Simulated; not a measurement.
Start from TiC in the rock salt structure (space group Fm-3m, No. 225; a = 4.293 Å; relaxed with 0.1 eV smearing). Axes: x, y, z lie along the cube axes.

The values are results of PBEsol, PAW, 420 eV (no SOC), not measurements.

One change was made to it. Results:

The pressure (mean of the normal stresses, compression positive) goes from zero to 2.6 GPa; the energy grows by 1.5 meV/atom.

Problem. Which change produced these results?
A. uniaxial strain ε_xx = −0.92 %, cell lengths along y and z held
B. isotropic strain +1.45 %
C. biaxial strain +0.21 %, plane normal [001], cell relaxed along the normal
D. isotropic strain −5.76 %

Solution. A, uniaxial strain ε_xx = −0.92 %. For comparison, the energy relative to the base in the other runs: isotropic strain +1.45 % gives +15 meV/atom; isotropic strain −5.76 % gives +0.294 eV/atom; biaxial strain +0.21 %, plane normal [001] gives +0.2 meV/atom.

Stability against distortions was not tested. All final runs are without spin polarisation.
